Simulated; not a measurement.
Consider a (001) superlattice of 6 double layers of GaAs and 6 of Al0.5In0.5P (both in the zinc blende type), in-plane lattice that of GaAs; the cell holds Ga24As24In12Al12P24 (the alloy is one fixed pattern in a 16-atom cell, repeated, and so ordered). Offsets are the edge of Al0.5In0.5P less that of GaAs.

Values marked by level come from PBE (plane waves to 420 eV, PAW); HSE06 (plane waves to 420 eV, PAW). Geometries and values that name no level are of the first. Spin–orbit coupling is left out; PBE gaps are too small against experiment. Its k-point mesh 4×4×1, Fermi–Dirac width 0.01 eV. HSE06 ran on meshes of its own (5×5×4, 2×2×3); its edges and gaps are taken over the mesh and over extra points off it, mostly where PBE has its edges.

Q: Predict its period, gap and band alignment.

A: period: 34.32 Å
in-plane lattice vector: 8.128 Å
PBE gap of the superlattice over the mesh and listed points off it: 0.64 eV
valence offset, Al0.5In0.5P less GaAs (PBE): -0.50 eV
conduction offset, Al0.5In0.5P less GaAs (PBE): +0.79 eV
alignment (PBE): type I (straddling)
valence offset, Al0.5In0.5P less GaAs (HSE06 edges on the PBE line-up): -0.55 eV
conduction offset, Al0.5In0.5P less GaAs (HSE06 edges on the PBE line-up): +0.60 eV
alignment (HSE06 edges on the PBE line-up): type I (straddling)
